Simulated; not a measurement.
Reference: LaAlO3 (Pm-3m), PBEsol with spin-orbit coupling, rigid bands (plane waves, PAW); axes and stresses refer to this cell.

```yaml
crystal:
  lattice:
    - [3.77163, 0.00000, 0.00000]
    - [0.00000, 3.77163, 0.00000]
    - [0.00000, 0.00000, 3.77163]
  atoms:
    - { symbol: La, position: [0.50000, 0.50000, 0.50000] }
    - { symbol: Al, position: [0.00000, 0.00000, 0.00000] }
    - { symbol: O, position: [0.00000, 0.50000, 0.00000] }
    - { symbol: O, position: [0.50000, 0.00000, 0.00000] }
    - { symbol: O, position: [0.00000, 0.00000, 0.50000] }
```

The Seebeck coefficient, p-type 1e19 cm⁻³ is 554 μV/K. The band gap is 3.44 eV and the Seebeck coefficient, n-type 1e19 cm⁻³ comes out as -281 μV/K.

```csv
Change,"Seebeck coefficient, p-type 1e19 cm⁻³",band gap,"Seebeck coefficient, n-type 1e19 cm⁻³"
biaxial stress xx = yy = -2 GPa (compression positive),523 μV/K,…,…
biaxial stress xx = yy = 1 GPa (compression positive),547 μV/K,3.40 eV,-251 μV/K
biaxial stress xx = yy = 2 GPa (compression positive),548 μV/K,…,-227 μV/K
uniaxial stress along [111] of -2 GPa (compression positive),553 μV/K,3.42 eV,…
uniaxial stress along [111] of 1 GPa (compression positive),555 μV/K,3.44 eV,-280 μV/K
uniaxial stress zz = 2 GPa (compression positive),527 μV/K,3.36 eV,-227 μV/K
```

**Question.** What belongs in the gaps?

**Answer.** 
- biaxial stress xx = yy = -2 GPa (compression positive), band gap: 3.34 eV
- biaxial stress xx = yy = -2 GPa (compression positive), Seebeck coefficient, n-type 1e19 cm⁻³: -228 μV/K
- biaxial stress xx = yy = 2 GPa (compression positive), band gap: 3.35 eV
- uniaxial stress along [111] of -2 GPa (compression positive), Seebeck coefficient, n-type 1e19 cm⁻³: -281 μV/K

Seebeck coefficients are means over the three axes (under biaxial or uniaxial stress the single directions can differ strongly), for the stated density at 300 K, with one relaxation time for all states and whether or not that doping can be reached. Stresses and pressures are the targets of the relaxation.  The structure type is held under load, also where the real crystal would transform.

LaAlO3 (Pm-3m): a high-temperature phase held by its symmetry.
